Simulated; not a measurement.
## What biaxial strain +1.26 %, plane normal [001], relaxed out of plane does to SiC

The parent structure is SiC in the zinc blende structure (space group F-43m, No. 216; a = 4.380 Å). Axes: x, y, z lie along the cube axes.

Now apply this change: biaxial strain +1.26 %, plane normal [001], relaxed out of plane (Cartesian); in-plane vectors clamped, the third vector and the atoms free.

All numbers come from DFT with PBE, PAW potentials and a 420 eV plane-wave cutoff, no spin-orbit coupling. Settings: 13×13×13 k-points, 0.05 eV Fermi–Dirac smearing.

- Volume per atom = 10.68 Å³ (base 10.50 Å³)
- Space group = I-4m2 (No. 119) (base F-43m (No. 216))
- Shortest interatomic distance = 1.907 Å (base 1.896 Å)
- Energy relative to the base (free energy F) = +4.3 meV/atom
- Pressure (mean of the normal stresses, compression positive) = -3.43 GPa (base 0.00 GPa)
- Band gap = 1.17 eV (base 1.37 eV)
- Gap character = indirect, Γ → M
- Smallest direct gap = 4.49 eV (base 4.53 eV)
- Electron mass = 0.66 mₑ along k, 0.23 mₑ across (at X) (base 0.68 mₑ along k, 0.23 mₑ across (at X))
- Hole mass = 0.36 mₑ out of plane, 0.58 mₑ in plane (at Γ)
- Valence-band top at Γ (three highest levels, from the VBM) = 0.00, -0.14, -0.14 eV (base 0.00, 0.00, 0.00 eV)
- Valley order (the lowest conduction-band minima on the path, energy above the VBM, named in the base's zone) = X along [001] 1.17 eV; X along [100] 1.36 eV (base X along ⟨100⟩ 1.37 eV)
- Out-of-plane strain = -0.85 %
- Ratio −ε⊥/ε∥ = 0.67
- Mean in-plane stress (compression positive) = -5.1 GPa

Effective masses come from finite differences of ±0.01 Å⁻¹. Along k means along the line from Γ to the band edge. Stability against distortions was not tested. k-point labels follow each cell's own Brillouin zone.
